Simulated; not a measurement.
```xyz
24
Lattice="3.5980 3.5386 -0.0003 -3.5169 3.4577 0.0001 -0.0005 -0.0004 10.3367" Properties=species:S:1:pos:R:3 pbc="T T T"
Hf     1.7805     1.7785     2.5386
Si     1.7808     1.7782     7.8188
Hf    -1.7770     1.7383     2.6068
Hf    -1.7766     1.7377     7.8035
Si    -0.0177     0.0092    -0.0451
Hf    -0.0184     0.0089     5.2351
Hf     0.0228     3.5074    -0.0298
Hf     0.0221     3.5071     5.1668
O     -1.3141     3.4469     1.6131
O     -1.8828     3.8459     6.8881
O      1.3597     3.5679     1.6129
O      1.9275     3.1683     6.8881
O     -1.7535     3.5351     4.1792
O     -2.0929     3.1571     9.4635
O      1.7976     3.4790     4.1792
O      2.1376     3.8568     9.4634
O      0.1293     1.3994     0.8853
O     -0.4399     1.7983     6.1606
O     -0.0831     5.6156     0.8856
O      0.4843     5.2159     6.1606
O     -0.0014     1.7097     3.5943
O      0.3385     2.0876     8.6467
O      0.0456     5.3044     3.5945
O     -0.2940     4.9265     8.6469
```

Methods: PBE (plane waves to 420 eV, PAW); PBE with spin-orbit coupling (plane waves to 420 eV, PAW). Geometries and values that name no level are of the first. Values not marked SOC have no spin–orbit coupling; PBE gaps are too small against experiment. Its k-point mesh 5×5×2, Fermi–Dirac width 0.01 eV.

Question: Give the composition and order of this alloy cell, and its volume, bond lengths and gap.

Answer: A 24-atom cell of (Hf,Si)O2 started in the tetragonal zirconia type structure, site fractions Hf 0.750, Si 0.250, short-range order -0.11 among the nearest mixed sites of the first mixed sublattice (0 is random, a negative value favours unlike neighbours), space group P2/c at the end (P1 at the start), a small special quasi-random cell (SQS) repeated periodically.
volume per atom: 10.72 Å³
Hf–O bonds (within 1.22 times the sum of covalent radii): 2.236 Å on average, from 2.030 to 2.591 (48)
O–Si bonds (within 1.22 times the sum of covalent radii): 1.685 Å on average, from 1.679 to 1.692 (8)
PBE gap over the mesh and listed points off it: 4.33 eV
PBE+SOC gap over the mesh and listed points off it: 4.32 eV
